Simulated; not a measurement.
Reference: WO3 (Pm-3m), PBEsol with spin-orbit coupling, rigid bands (plane waves, PAW); axes and stresses refer to this cell.

```yaml
crystal:
  lattice:
    - [3.79934, 0.00000, 0.00000]
    - [0.00000, 3.79934, 0.00000]
    - [0.00000, 0.00000, 3.79934]
  atoms:
    - { symbol: W, position: [0.00000, 0.00000, 0.00000] }
    - { symbol: O, position: [0.00000, 0.00000, 0.50000] }
    - { symbol: O, position: [0.50000, 0.00000, 0.00000] }
    - { symbol: O, position: [0.00000, 0.50000, 0.00000] }
```

* **electron conductivity mass**: 0.26 mₑ
* **Seebeck coefficient, n-type 1e19 cm⁻³**: -218 μV/K
* **Seebeck coefficient, p-type 1e19 cm⁻³**: 570 μV/K

```csv
Change,electron conductivity mass,"Seebeck coefficient, n-type 1e19 cm⁻³","Seebeck coefficient, p-type 1e19 cm⁻³"
biaxial stress xx = yy = 2 GPa (compression positive),0.26 mₑ,?,569 μV/K
hydrostatic pressure 5 GPa,?,-217 μV/K,569 μV/K
uniaxial stress zz = -1 GPa (compression positive),0.26 mₑ,-218 μV/K,570 μV/K
uniaxial stress zz = -2 GPa (compression positive),?,-218 μV/K,?
```

Q: Fill in the missing entries.

A: 
- biaxial stress xx = yy = 2 GPa (compression positive), Seebeck coefficient, n-type 1e19 cm⁻³: -218 μV/K
- hydrostatic pressure 5 GPa, electron conductivity mass: 0.26 mₑ
- uniaxial stress zz = -2 GPa (compression positive), electron conductivity mass: 0.26 mₑ
- uniaxial stress zz = -2 GPa (compression positive), Seebeck coefficient, p-type 1e19 cm⁻³: 569 μV/K

Masses are for dilute carriers at 300 K, harmonic means over directions unless an axis is named. Seebeck coefficients are for the stated density at 300 K, with one relaxation time for all states and whether or not that doping can be reached. Stresses and pressures are the targets of the relaxation.  The structure type is held under load, also where the real crystal would transform.

WO3 (Pm-3m) is not the form stable at room temperature and pressure; it is a metastable, high-pressure, high- or low-temperature or hypothetical form.
